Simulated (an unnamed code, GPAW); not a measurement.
An unnamed-code input for a self-consistent single point of ZnS (P6_3mc, 8 atoms in the cell) (DFT, PBEsol, plane waves, PAW files made with PBE):

Unnamed-code input:
```yaml
# ZnS
crystal:
  lattice:
    - [3.885510, 0.000000, 0.000000]
    - [-1.942755, 3.364950, 0.000000]
    - [0.000000, 0.000000, 12.702897]
  atoms:
    - { symbol: Zn, position: [0.666667, 0.333333, 0.749930] }
    - { symbol: Zn, position: [0.333333, 0.666667, 0.249930] }
    - { symbol: Zn, position: [0.000000, 0.000000, 0.500000] }
    - { symbol: Zn, position: [0.000000, 0.000000, 0.000000] }
    - { symbol: S, position: [0.666667, 0.333333, 0.937730] }
    - { symbol: S, position: [0.333333, 0.666667, 0.437730] }
    - { symbol: S, position: [0.000000, 0.000000, 0.687340] }
    - { symbol: S, position: [0.000000, 0.000000, 0.187340] }
basis:
  ecutwfc: 30.9 Ry
kpoints:
  mp_grid:
    grid: [5, 5, 2]
hamiltonian:
  xc: pbesol
  pseudopotentials:
    paw: { folder: ./paw }
    kind: paw
scf:
  occupations:
    method: fixed
output:
  forces: true
  eigenvalues: true
  stress: true
```

Task: Write the same calculation as an input for GPAW.

Result: One input that does it (others would too):

```python
from ase import Atoms
from ase.units import GPa
from gpaw import GPAW, PW

atoms = Atoms(['Zn', 'Zn', 'Zn', 'Zn', 'S', 'S', 'S', 'S'],
              cell=[[3.885510, 0.000000, 0.000000],
                    [-1.942755, 3.364950, 0.000000],
                    [0.000000, 0.000000, 12.702897]],
              scaled_positions=[[0.666667, 0.333333, 0.749930],
                                [0.333333, 0.666667, 0.249930],
                                [0.000000, 0.000000, 0.500000],
                                [0.000000, 0.000000, 0.000000],
                                [0.666667, 0.333333, 0.937730],
                                [0.333333, 0.666667, 0.437730],
                                [0.000000, 0.000000, 0.687340],
                                [0.000000, 0.000000, 0.187340]],
              pbc=True)

calc = GPAW(mode=PW(800),
            xc='PBEsol',
            kpts={'size': (5, 5, 2), 'gamma': True},
            occupations={'name': 'fixed-uniform'},
            nbands=-8,
            convergence={'density': 1e-05, 'energy': 1e-05, 'bands': -6},
            symmetry={'symmorphic': False, 'tolerance': 0.0005},
            maxiter=100,
            txt='-')

atoms.calc = calc

energy = atoms.get_potential_energy()
print('Energy (eV):', round(energy, 6))
forces = atoms.get_forces()
print('Forces (eV/Ang):')
print(forces.round(5))
stress = atoms.get_stress()
print('Stress (GPa, Voigt):', (stress / GPa).round(4))
```

Basis, cutoffs, solver keys and any potentials are the target program's own. This input uses DFT PBEsol, plane waves, GPAW PAW datasets PBEsol (made by gpaw-setup). Both were run: pressure -5.15 GPa in the unnamed code and -5.09 in GPAW; largest force 0.009 eV/Å in the unnamed code and 0.009 in GPAW; gap on the mesh 1.788 eV in the unnamed code and 1.785 in GPAW. The unnamed code's pressure is the one without its finite-basis correction.

On the unnamed code: the starting cell comes from a database of computed structures (which also holds hypothetical and non-ambient phases and stackings), without a prior relaxation at this level. Its lattice was rescaled by a random factor within 2.5 % of one. With a pressure of about -5 GPa the cell is away from its equilibrium volume at this level.

On GPAW: the starting cell comes from a database of computed structures (which also holds hypothetical and non-ambient phases and stackings), without a prior relaxation at this level. Its lattice was rescaled by a random factor within 2.5 % of one. With a pressure of about -5 GPa the cell is away from its equilibrium volume at this level.
